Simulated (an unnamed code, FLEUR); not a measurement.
A FLEUR input for a self-consistent single point of ZrZnNi4 (F-43m, 6 atoms in the cell) (DFT, PBEsol, all-electron FLAPW (FLEUR), scalar-relativistic valence):

Input of the input generator:

```
ZrZnNi4 FLAPW
&input film=f /
-0.0000000000 6.3394075385 6.3394075385
6.3394075385 -0.0000000000 6.3394075385
6.3394075385 6.3394075385 -0.0000000000
1.0
1.0 1.0 1.0

6
40 0.0000000000 0.0000000000 0.0000000000
30 0.7500000000 0.7500000000 0.7500000000
28 0.3759200000 0.8722400000 0.3759200000
28 0.3759200000 0.3759200000 0.3759200000
28 0.8722400000 0.3759200000 0.3759200000
28 0.3759200000 0.3759200000 0.8722400000

&comp jspins=1 /
&exco xctyp='PBEs' /
&kpt div1=9 div2=9 div3=9 /
&end /
```

```xml
<?xml version="1.0" encoding="UTF-8" standalone="no"?>
<fleurInput fleurInputVersion="0.39">
   <comment>
      ZrZnNi4 FLAPW                                                                                       
   </comment>
   <calculationSetup>
      <cutoffs Kmax="3.9" Gmax="11.7" GmaxXC="11.7" numbands="0"/>
      <scfLoop itmax="100" minDistance="0.00001" maxIterBroyd="15" imix="Anderson" alpha="0.05" precondParam="0.0" spinf="2.0"/>
      <coreElectrons ctail="T" frcor="F" kcrel="0" coretail_lmax="0"/>
      <xcFunctional name="PBEs" relativisticCorrections="F"/>
      <magnetism jspins="1"/>
      <soc l_soc="F" theta="0.0" phi="0.0" spav="F"/>
      <expertModes spex="0" secvar="F"/>
      <geometryOptimization l_f="T" forcealpha="1.0" forcemix="BFGS" epsdisp="0.00001" epsforce="0.00001"/>
      <ldaU l_linMix="F" mixParam="0.05" spinf="1.0"/>
   </calculationSetup>
   <cell>
      <bzIntegration valenceElectrons="88.0" mode="gauss" fermiSmearingEnergy="0.00499791">
         <kPointListSelection listName="default-1"/>
         <!-- k-points included here -->
         <xi:include xmlns:xi="http://www.w3.org/2001/XInclude" href="kpts.xml"> </xi:include>
      </bzIntegration>
      <!-- symmetry operations included here -->
      <xi:include xmlns:xi="http://www.w3.org/2001/XInclude" href="sym.xml"> </xi:include>
      <bulkLattice scale="1.0">
         <bravaisMatrix>
            <row-1>    0.0000000000000000     6.3394075384999997     6.3394075384999997</row-1>
            <row-2>    6.3394075384999997     0.0000000000000000     6.3394075384999997</row-2>
            <row-3>    6.3394075384999997     6.3394075384999997     0.0000000000000000</row-3>
         </bravaisMatrix>
      </bulkLattice>
   </cell>
   <atomSpecies>
      <species name="Zirconium (Zr)" element="Zr" atomicNumber="40">
         <mtSphere radius="2.51" gridPoints="885" logIncrement="0.014"/>
         <atomicCutoffs lmax="10" lnonsphr="8"/>
         <electronConfig flipSpins="F">
            <coreConfig>(1s1/2) (2s1/2) (2p1/2) (2p3/2) (3s1/2) (3p1/2) (3p3/2) (3d3/2) (3d5/2)</coreConfig>
            <valenceConfig>(4s1/2) (4p1/2) (4p3/2) (5s1/2) (4d3/2) (4d5/2)</valenceConfig>
            <stateOccupation state="(4d3/2)" spinUp="0.4" spinDown="0.4"/>
            <stateOccupation state="(4d5/2)" spinUp="0.6" spinDown="0.6"/>
         </electronConfig>
         <energyParameters s="5" p="5" d="4" f="4"/>
         <lo type="SCLO" l="0" n="4" eDeriv="0"/>
         <lo type="SCLO" l="1" n="4" eDeriv="0"/>
      </species>
      <species name="Zinc (Zn)" element="Zn" atomicNumber="30">
         <mtSphere radius="2.51" gridPoints="885" logIncrement="0.014"/>
         <atomicCutoffs lmax="10" lnonsphr="8"/>
         <electronConfig flipSpins="F">
            <coreConfig>(1s1/2) (2s1/2) (2p1/2) (2p3/2) (3s1/2) (3p1/2) (3p3/2)</coreConfig>
            <valenceConfig>(4s1/2) (3d3/2) (3d5/2)</valenceConfig>
         </electronConfig>
         <energyParameters s="4" p="4" d="3" f="4"/>
         <lo type="HELO" l="2" n="4" eDeriv="0"/>
      </species>
      <species name="Nickel (Ni)" element="Ni" atomicNumber="28">
         <mtSphere radius="2.03" gridPoints="717" logIncrement="0.017"/>
         <atomicCutoffs lmax="8" lnonsphr="6"/>
         <electronConfig flipSpins="F">
            <coreConfig>(1s1/2) (2s1/2) (2p1/2) (2p3/2) (3s1/2)</coreConfig>
            <valenceConfig>(3p1/2) (3p3/2) (4s1/2) (3d3/2) (3d5/2)</valenceConfig>
            <stateOccupation state="(3d3/2)" spinUp="1.6" spinDown="1.6"/>
            <stateOccupation state="(3d5/2)" spinUp="2.4" spinDown="2.4"/>
         </electronConfig>
         <energyParameters s="4" p="4" d="3" f="4"/>
         <lo type="SCLO" l="1" n="3" eDeriv="0"/>
      </species>
   </atomSpecies>
   <atomGroups>
      <atomGroup species="Zirconium (Zr)">
         <relPos label="                   1">.0000000000 .0000000000 .0000000000</relPos>
         <force calculate="T" relaxXYZ="TTT"/>
      </atomGroup>
      <atomGroup species="Zinc (Zn)">
         <relPos label="                   2">-1.000/4.000 -1.000/4.000 -1.000/4.000</relPos>
         <force calculate="T" relaxXYZ="TTT"/>
      </atomGroup>
      <atomGroup species="Nickel (Ni)">
         <relPos label="                   3">.3759200000 -.1277600000 .3759200000</relPos>
         <relPos label="                   4">.3759200000 .3759200000 .3759200000</relPos>
         <relPos label="                   5">-.1277600000 .3759200000 .3759200000</relPos>
         <relPos label="                   6">.3759200000 .3759200000 -.1277600000</relPos>
         <force calculate="T" relaxXYZ="TTT"/>
      </atomGroup>
   </atomGroups>
   <output dos="F" band="F" slice="F">
      <checks vchk="F" cdinf="F"/>
      <bandDOS minEnergy="-.5*Htr" maxEnergy="0.5*Htr" sigma="0.015" storeEVData="T"/>
      <vacuumDOS vacdos="F" integ="F" star="F" nstars="0" locx1="0.0" locy1="0.0" locx2="0.0" locy2="0.0" nstm="0" tworkf="0.0"/>
      <unfoldingBand unfoldBand="F" supercellX="1" supercellY="1" supercellZ="1"/>
      <plotting iplot="0" polar="F">
         <plot TwoD="T" vec1="  1.0  0.0  0.0" vec2="  0.0  1.0  0.0" vec3="  0.0  0.0  1.0" zero="  0.0  0.0  0.0" file="plot"/>
      </plotting>
      <chargeDensitySlicing numkpt="0" minEigenval="0.0" maxEigenval="0.0" nnne="0" pallst="F"/>
      <specialOutput eonly="F"/>
      <magneticCircularDichroism mcd="F" energyLo="-10.0" energyUp="0.0"/>
   </output>
  <!-- We include the file relax.xml here to enable relaxations (see documentation) -->
  <xi:include xmlns:xi="http://www.w3.org/2001/XInclude" href="relax.xml"> <xi:fallback/> </xi:include>
</fleurInput>
```

Problem. Write the same calculation as an input for the unnamed code.

Solution. One input that does it (others would too):

Unnamed-code input:
```yaml
crystal:
  lattice:
    - [0.000000, 3.354670, 3.354670]
    - [3.354670, 0.000000, 3.354670]
    - [3.354670, 3.354670, 0.000000]
  atoms:
    - { symbol: Zr, position_ang: [0.000000, 0.000000, 0.000000] }
    - { symbol: Zn, position_ang: [5.032005, 5.032005, 5.032005] }
    - { symbol: Ni, position_ang: [4.187165, 2.522175, 4.187165] }
    - { symbol: Ni, position_ang: [2.522175, 2.522175, 2.522175] }
    - { symbol: Ni, position_ang: [2.522175, 4.187165, 4.187165] }
    - { symbol: Ni, position_ang: [4.187165, 4.187165, 2.522175] }
kpoints:
  mp_grid: { grid: [9, 9, 9] }
hamiltonian:
  xc: pbesol
  pseudopotentials: { paw: { folder: ./paw }, kind: paw }
scf:
  occupations: { method: gaussian, width: 0.136 }
output:
  forces: true
  eigenvalues: true
  stress: true
```

Basis settings and potentials, where a program has them, do not carry over. This input uses DFT, PBEsol, plane waves, PAW files made with PBE.

The starting cell comes from a database of computed structures (which also holds hypothetical and non-ambient phases and stackings), without a prior relaxation at this level.
